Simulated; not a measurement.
Consider N vacancy in rock-salt TiN, neutral cell. Method: PBE, PAW (plane waves to 420 eV).

Settings: 64 host sites, the relaxed PBE lattice, a 3×3×3 k-point mesh shifted by half a step, smearing 0.10 eV, spin-restricted, no image-charge correction. No zero-point or tunnelling terms. Forms of the defect that were not tried may lie lower.

Barriers: single points on a 4×4×4 k-point mesh shifted by half a step at the bands' geometries.

Relaxed starting cell (atoms counted from 1):

```
CELL_PARAMETERS angstrom
      8.49380     0.00000     0.00000
      0.00000     8.49380     0.00000
      0.00000     0.00000     8.49380
ATOMIC_POSITIONS crystal
  Ti 0.98882 0.99997 0.00083
  Ti 0.99794 0.99997 0.50081
  Ti 0.99794 0.49999 0.00083
  Ti 0.99842 0.49998 0.50081
  Ti 0.50981 0.99997 0.00082
  Ti 0.50069 0.99997 0.50082
  Ti 0.50069 0.49999 0.00082
  Ti 0.50021 0.49999 0.50082
  N  0.24932 0.99998 0.50082
  N  0.24932 0.49998 0.00082
  N  0.24932 0.49998 0.50082
  N  0.74932 0.99997 0.00082
  N  0.74931 0.99998 0.50082
  N  0.74931 0.49998 0.00082
  N  0.74931 0.49998 0.50082
  Ti 0.00085 0.24844 0.24928
  Ti 0.00085 0.24844 0.75236
  Ti 0.00085 0.75151 0.24929
  Ti 0.00085 0.75152 0.75235
  Ti 0.49778 0.24844 0.24929
  Ti 0.49777 0.24845 0.75235
  Ti 0.49777 0.75152 0.24928
  Ti 0.49778 0.75151 0.75236
  N  0.24931 0.24913 0.24997
  N  0.24931 0.24912 0.75167
  N  0.24931 0.75083 0.24997
  N  0.24931 0.75084 0.75167
  N  0.74932 0.25012 0.25097
  N  0.74931 0.25012 0.75068
  N  0.74932 0.74983 0.25096
  N  0.74931 0.74983 0.75067
  Ti 0.24931 0.99999 0.26132
  Ti 0.24932 0.99998 0.74032
  Ti 0.24933 0.49997 0.25219
  Ti 0.24931 0.49998 0.74945
  Ti 0.74931 0.99999 0.25219
  Ti 0.74931 0.99997 0.74945
  Ti 0.74930 0.49996 0.25172
  Ti 0.74932 0.49999 0.74992
  N  0.00017 0.99998 0.24997
  N  0.00017 0.99998 0.75167
  N  0.99917 0.49998 0.25096
  N  0.99917 0.49997 0.75067
  N  0.49846 0.99998 0.24997
  N  0.49846 0.99998 0.75167
  N  0.49946 0.49998 0.25097
  N  0.49946 0.49997 0.75068
  Ti 0.24931 0.26047 0.00082
  Ti 0.24931 0.25135 0.50082
  Ti 0.24931 0.73948 0.00082
  Ti 0.24931 0.74861 0.50082
  Ti 0.74931 0.25135 0.00081
  Ti 0.74931 0.25086 0.50083
  Ti 0.74932 0.74860 0.00083
  Ti 0.74931 0.74909 0.50081
  N  0.00016 0.24912 0.00082
  N  0.99917 0.25012 0.50082
  N  0.00017 0.75084 0.00082
  N  0.99917 0.74983 0.50083
  N  0.49846 0.24912 0.00082
  N  0.49946 0.25012 0.50081
  N  0.49846 0.75083 0.00082
  N  0.49946 0.74983 0.50082
```

End state 1 differs by these moves (Å; atoms that move under 0.08 Å are left out):

| atom | element | Δx | Δy | Δz |
|---|---|---|---|---|
| 1 | Ti | 0.10 | -0.01 | -0.01 |
| 5 | Ti | -0.10 | -0.01 | -0.01 |
| 19 | Ti | -0.10 | -0.01 | -0.01 |
| 23 | Ti | 0.10 | -0.01 | -0.01 |
| 27 | N | 0.00 | 2.11 | 2.11 |
| 32 | Ti | 0.00 | 0.01 | -0.09 |
| 33 | Ti | 0.00 | 0.09 | 0.09 |
| 35 | Ti | 0.00 | -0.09 | 0.01 |
| 48 | Ti | 0.00 | -0.09 | 0.01 |
| 50 | Ti | 0.00 | 0.09 | 0.09 |
| 51 | Ti | 0.00 | 0.01 | -0.09 |

Question: Give the forward and backward barriers to end state 1 at the level PBE, PAW.

Answer: forward 3.52 eV, backward 3.52 eV; at the saddle point atom 27 has neighbours 2 Ti at 1.82, 2 Ti at 2.16 Å. The saddle point's order was not checked, and it lies on a symmetry element of the cell, where a band can be held.
